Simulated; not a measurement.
**Response to strain in BeTe**

Start from BeTe in the zinc blende structure (space group F-43m, No. 216; a = 5.6637 Å). Axes: x, y, z lie along the cube axes.

Strains are applied to the cell and any free atomic positions relax; under biaxial strain the out-of-plane vector relaxes too.

Calculations: plane-wave PAW DFT at the PBE level (unnamed code 420 eV), spin-orbit coupling left out.

Candidates:
(a) tensor shear ε_yz = −3.44 %
(b) strain tensor (xx, yy, zz, yz, xz, xy) = (−1.33, −0.99, −0.34, +0.82, +0.27, +1.22) %
(c) uniaxial strain ε_yy = +5.81 %
(d) biaxial strain +1.02 %, plane normal [001], relaxed out of plane
(e) biaxial strain −0.90 %, plane normal [111], relaxed out of plane

For the base:

* **Smallest direct gap**: 3.64 eV

**Question.** Order them by smallest direct gap, highest first.

**Answer.** (d) biaxial strain +1.02 %, plane normal [001], relaxed out of plane (3.55 eV), (e) biaxial strain −0.90 %, plane normal [111], relaxed out of plane (3.48 eV), (b) strain tensor (xx, yy, zz, yz, xz, xy) = (−1.33, −0.99, −0.34, +0.82, +0.27, +1.22) % (3.26 eV), (c) uniaxial strain ε_yy = +5.81 % (3.18 eV), (a) tensor shear ε_yz = −3.44 % (2.88 eV)

Spin-orbit coupling, missing from the scalar runs, can matter with Te. Whether these cells are dynamically stable was not tested.
